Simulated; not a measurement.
Cost and result by functional for the surface energy of the (21-32) surface of hcp Cd in its 1x1 cell, outermost plane spacing 0.63 Å in the ideal cut (one of several cuts of this face), in the program (plane waves, PAW). Single points on the PBE structure, on one kind of machine; costs are rough ratios of the slab run's core time (references not counted) to the cheapest single point. r2SCAN's cost holds its higher cutoff (500 against 420 eV). Differences are taken against r2SCAN for comparison alone: no measured value is at hand, so the table doesn't rank accuracy.

Slab: 24 atoms, 10.9 Å thick at the start; k 6x5x1, smearing 0.1 eV, dipole-corrected; all atoms relaxed; symmetry of the start imposed; no spin, no spin-orbit, no U. These notes are the PBE run's. Its relaxation moved atoms by up to 1.2 Å and shifted even the middle layers, so the thin slab keeps no bulk-like core: the values compare functionals on this restructured slab and aren't converged surface energies of the bulk crystal's face.

```csv
functional,relative cost,surface energy (J/m²),less r2SCAN (J/m²)
LDA,1,0.80,0.13
RPBE,1,0.34,-0.33
PBEsol,1,0.71,0.05
r2SCAN,2,0.66,0.00
PBE (the relaxed run's value),–,0.49,-0.17
```

The values span 0.46 J/m², while the single points' costs differ by a factor of roughly 2. Differences are of unrounded values.

The program is an electronic-structure code.
